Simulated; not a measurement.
Start from BaAlSiH (space group P3m1, No. 156; a = 4.309 Å, c = 5.216 Å; a cell from a computed database, its experimental status unchecked).

Structures relaxed with r2SCAN+rVV10, PAW, 500 eV (spin-orbit coupling left out), earlier PAW set.

Base:

Simulated powder pattern, Cu Kα1, λ = 1.54056 Å (kinematic, ideal powder, no thermal factors, no anomalous dispersion; the 14 strongest lines at most, above 2 %, up to 2θ = 90°):

```csv
2θ (°),I/Imax (%),hkl
16.98,14,(001)
23.82,35,(100)
29.40,100,(101)
34.36,14,(002)
41.89,27,(110)
42.24,18,(012)
45.51,7.4,(111)
52.01,20,(021)
55.25,21,(112)
58.51,13,(103)
68.90,17,(211)
74.53,6.6,(023)
76.76,6.1,(122)
89.37,8.6,(213)
```

After one change:

Simulated powder pattern, Cu Kα1, λ = 1.54056 Å (kinematic, ideal powder, no thermal factors, no anomalous dispersion; the 14 strongest lines at most, above 2 %, up to 2θ = 90°):

| 2θ (°) | I/Imax (%) |
|---|---|
| 16.80 | 14 |
| 23.71 | 34 |
| 29.21 | 100 |
| 33.98 | 14 |
| 41.69 | 27 |
| 41.86 | 18 |
| 45.25 | 7.4 |
| 51.71 | 20 |
| 54.84 | 21 |
| 57.91 | 14 |
| 68.51 | 17 |
| 73.86 | 6.6 |
| 76.22 | 6.1 |
| 88.58 | 8.6 |

Question: Which of these changes matches the shifts?
(A) pressure 9 GPa
(B) pressure 0.9 GPa
(C) pressure 2.1 GPa
(D) pressure −1 GPa

Answer: D, pressure −1 GPa. Its volume per atom is 21.39 Å³ against 20.97 Å³, and its space group is P3m1 (No. 156).

Load acts through the strain it causes; cell and atoms are relaxed under it. No phonon test of stability was made. No other phases were tried under pressure.
